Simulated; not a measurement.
Base system: AlAs in the zinc blende structure (space group F-43m, No. 216; a = 5.728 Å).

(Cell as relaxed with PBE.)

Levels (PAW, earlier PAW set): PBE (420 eV, no SOC); r2SCAN (500 eV, no SOC).

Each level relaxes its own structure.

```
base                      PBE    r2SCAN
-------------------  --------  --------
volume per atom      23.49 Å³  22.86 Å³
lattice parameter a   5.728 Å   5.677 Å
band gap              1.50 eV   1.81 eV
```

Now apply this change: every As is replaced by Sb; the structure is relaxed again.

```tsv
quantity	PBE	r2SCAN
gap character	indirect, Γ → L	___
shift of the gap caused by the change	-0.27 eV	___
smallest direct gap	1.28 eV	___
```

Question: Predict the r2SCAN column.

Answer: 
- gap character, r2SCAN: indirect, Γ → Γ–X (85 % along)
- shift of the gap caused by the change, r2SCAN: -0.31 eV
- smallest direct gap, r2SCAN: 2.03 eV

They disagree on the gap character; PBE's shift of the gap caused by the change lies 0.04 eV above r2SCAN's; PBE's smallest direct gap lies 0.75 eV below r2SCAN's. Neither level is exact; r2SCAN is the comparison here, not a measurement.

With Sb present, leaving out spin-orbit coupling can change the band edges. Whether these cells are dynamically stable was not tested.
